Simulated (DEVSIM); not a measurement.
Schottky contact on p-type In0.49Ga0.51P

System: Schottky contact on p-type In0.49Ga0.51P, at 300 K.

| layer (left to right) | material | thickness (μm) | Na (cm⁻³) | τn (s) | τp (s) |
|---|---|---|---|---|---|
| 1 | In0.49Ga0.51P | 6.50 | 3.9e13 | 9.1e-9 | 9.1e-9 |

Left contact: Schottky, work function 4.87 eV, emission velocity 7.9e6 cm/s. Right contact: ohmic. Voltage is applied to the left contact. Recombination: SRH at mid-gap, radiative, Auger. Mobility is constant in doping.

Constants are typed, rounded textbook-type inputs, not results; the design itself was drawn at random and stands for no fabricated device. Values at 300 K.

| parameter | In0.49Ga0.51P |
|---|---|
| gap (eV) | 1.89 |
| affinity (eV) | 4 |
| permittivity | 11.8 |
| Nc (cm⁻³) | 9e17 |
| Nv (cm⁻³) | 1.3e19 |
| μn (cm²/Vs) | 1500 |
| μp (cm²/Vs) | 80 |
| B (cm³/s) | 1e-10 |
| Cn (cm⁶/s) | 3e-30 |
| Cp (cm⁶/s) | 3e-30 |

Model (solved in DEVSIM): 1D drift-diffusion, Boltzmann statistics, complete ionisation; no tunnelling, impact ionisation, image-force lowering or self-heating. Metal contacts follow the ideal Schottky-Mott rule: no Fermi-level pinning, no interface dipoles.

The potential step across the device at zero bias is 0.691 V and the largest field in the device at zero bias is 2800 V/cm. The dark forward voltage at 1 A/cm² comes out as 1.991 V.

Dark forward current:

```
V (V)  J (A/cm²)
-----  ---------
-0.05   -1.9e-11
-0.20    -6.3e-9
-0.35    -1.7e-6
-0.50   -0.00038
-0.65     -0.022
-0.80      -0.10
-0.95      -0.21
-1.10      -0.32
-1.25      -0.43
-1.40      -0.55
-1.55      -0.66
-1.70      -0.78
-1.85      -0.89
-2.00       -1.0
```

Dark reverse current:

```tsv
V (V)	J (A/cm²)
0.20	4.0e-12
0.50	4.9e-12
1.00	6.2e-12
1.50	7.4e-12
2.00	8.4e-12
3.00	1.0e-11
4.00	1.2e-11
5.00	1.4e-11
6.50	1.6e-11
8.00	1.8e-11
10.00	2.1e-11
```
